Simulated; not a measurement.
**Al4C3, element substitutions**

The reference is Al4C3 (space group R-3m, No. 166; a = 3.3381 Å, c = 24.9799 Å (hexagonal axes)).

Each row replaces one element on all its sites; cell and atoms are relaxed.

Levels (PAW): PBEsol (420 eV, no spin-orbit coupling); r2SCAN (500 eV, no spin-orbit coupling).

Band gaps by level, all at the geometries relaxed with PBEsol:

```tsv
case	PBEsol	r2SCAN
base	1.25 eV	1.69 eV
C → As	zero	zero
Al → B	0.90 eV	(withheld)
```

### Question
What belongs in the blanks?

### Answer

- Al → B, r2SCAN: 1.14 eV

Single points use the geometry relaxed with PBEsol. Whether these cells are dynamically stable was not tested. As relaxed here, Al4As3 and B4C3 are hypothetical phases, not in the database extracts checked. The final runs are not spin-polarised. An odd electron count without spin: Al4As3. Al4As3 changed shape or symmetry markedly on relaxing and may have left the parent's structure type.
